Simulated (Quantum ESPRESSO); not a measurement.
Troubleshooting Quantum ESPRESSO: a failed run on Mg3CoO4 (Pm-3m, 8 atoms in the cell). The aim is a self-consistent single point with DFT, LDA (PW92), plane waves, PseudoDojo standard norm-conserving (LDA) pseudopotentials.

Cell that was meant: a = 4.2532 Å, b = 4.2532 Å, c = 4.2532 Å, α = 90.00°, β = 90.00°, γ = 90.00°.

Part of the input (its `&system` block has `ibrav = 1` and `celldm(1) = 8.03732646`):

```fortran
O     0.50000000    0.50000000    0.50000000
K_POINTS automatic
4 4 4  0 0 0
CELL_PARAMETERS angstrom
    4.25317000     0.00000000     0.00000000
    0.00000000     4.25317000     0.00000000
    0.00000000     0.00000000     4.25317000
```

Log, with long lists cut:

```
 %%%%%%%%%%%%%%%%%%%%%%%%%%%%%%%%%%%%%%%%%%%%%%%%%%%%%%%%%%%%%%%%%%%%%%%%%%%%%%
     Error in routine cell_base_init (2):
     redundant data for cell parameters
 %%%%%%%%%%%%%%%%%%%%%%%%%%%%%%%%%%%%%%%%%%%%%%%%%%%%%%%%%%%%%%%%%%%%%%%%%%%%%%

     stopping ...
```

### Question
From the messages shown, name the fault and mend the input.

### Answer
The fault is the cell or its scale given twice. `ibrav = 1` with `celldm(1)` already sets the lattice, and `CELL_PARAMETERS` sets it again. The two agree in size, but the program refuses to take both. To fix it, keep one definition. The program stopped before any SCF iteration.

The sound input it was made from differs as follows (other fixes are possible):
```diff
-CELL_PARAMETERS angstrom
-    4.25317000     0.00000000     0.00000000
-    0.00000000     4.25317000     0.00000000
-    0.00000000     0.00000000     4.25317000
```

With that input, the run converged in 14 iterations: free energy E − TS -10803.9603 eV; Fermi level (on the code's own zero) 10.68 eV; pressure -12.71 GPa; size of the cell's spin moment 2.69 μB; site moments (μB, in the program's spheres or projections) Mg 0.00, Mg 0.00, Mg 0.00, Co 2.26, O 0.10, O 0.10, O 0.10, O 0.00 (DFT, LDA (PW92), plane waves, PseudoDojo standard norm-conserving (LDA) pseudopotentials).

On the sound input: the starting cell comes from a database of computed structures (which also holds hypothetical and non-ambient phases and stackings), without a prior relaxation at this level. With one magnetic atom in the cell only a parallel order is possible. With a pressure of about -13 GPa the cell is away from its equilibrium volume at this level. Without a gap this mesh is coarse (it stands for a supercell whose shortest vector is 17 Å).
